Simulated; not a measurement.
Base system: MgSe in the rock salt structure (space group Fm-3m, No. 225; a = 5.4722 Å). Axes: x, y, z lie along the cube axes.

Structures relaxed with r2SCAN (plane waves to 500 eV, PAW, no SOC).

Base:

Simulated powder pattern, Mo Kα, λ = 0.71073 Å (kinematic, ideal powder, no thermal factors, no anomalous dispersion; the 14 strongest lines at most, above 2 %, up to 2θ = 40°):

```tsv
2θ (°)	I/Imax (%)	hkl
12.92	50	(111)
14.93	100	(200)
21.17	77	(220)
24.88	26	(311)
26.00	28	(222)
30.11	13	(400)
32.89	11	(331)
33.77	37	(420)
37.10	27	(422)
39.44	8.7	(511)
```

After one change:

Simulated powder pattern, Mo Kα, λ = 0.71073 Å (kinematic, ideal powder, no thermal factors, no anomalous dispersion; the 14 strongest lines at most, above 2 %, up to 2θ = 40°):

```
2θ (°)  I/Imax (%)
------  ----------
12.96           76
14.86           51
15.03          100
21.20           79
21.32           39
24.82           13
25.03           26
26.09           43
30.33           13
33.70           19
33.93           19
34.01           18
37.09           14
37.30           27
```

Task: Name the change that was made.
A. uniaxial strain ε_zz = −4.03 %
B. isotropic strain +5.07 %
C. biaxial strain −0.69 %, plane normal [001], relaxed out of plane
D. isotropic strain +2.47 %

Result: C, biaxial strain −0.69 %, plane normal [001], relaxed out of plane. Its volume per atom is 20.28 Å³ against 20.48 Å³, and its space group is I4/mmm (No. 139).

No phonon test of stability was made.

The program is a code for electronic structure.
